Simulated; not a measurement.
## SnTe: biaxial strain +1.25 %, plane normal [111], relaxed out of plane

Base system: SnTe in the rock salt structure (space group Fm-3m, No. 225; a = 6.409 Å). Axes: x, y, z lie along the cube axes.

It is then changed as follows: tensile biaxial strain of 1.25 % in the plane normal to [111], as in epitaxy on a mismatched substrate; the out-of-plane cell vector and the atoms relax.

All numbers come from plane-wave PAW DFT at the PBE level (unnamed code 420 eV), without spin-orbit coupling. k-mesh 13×13×13 (Γ-centred); smearing 0.05 eV (Fermi–Dirac).

| quantity | base | changed | shift |
|---|---|---|---|
| volume per atom | 32.91 Å³ | 33.34 Å³ | +0.43 Å³ |
| shortest interatomic distance | 3.205 Å | 3.219 Å | +0.014 Å |
| energy relative to the base (free energy F) | 0 meV/atom | +2.0 meV/atom | +2.0 meV/atom |
| band gap | 0.05 eV | zero | – |
| out-of-plane strain (rough) | – | -1.17 % | – |
| mean in-plane stress (compression positive) (rough) | – | -0.8 GPa | – |

Final structure (turned so that z lies along the plane normal):

```xyz
2
Lattice="4.5887 0.0000 0.0000 2.2943 3.9739 0.0000 2.2943 -1.3246 3.6571" Properties=species:S:1:pos:R:3 pbc="T T T"
Sn     0.0000     0.0000     0.0000
Te     2.2943     1.3246     1.8285
```

Cost of the whole job for the changed cell (relaxation, final SCF and bands): very roughly 50 core-seconds.

Without a gap, meshes like the base's 13×13×13 leave anisotropic stresses uncertain by several tenths of a GPa, and small strain energies with them. Spin-orbit coupling, missing from the scalar runs, can matter with Te. No phonon test of stability was made. The final runs are not spin-polarised. The zero or small gap of SnTe can change with the level of theory.
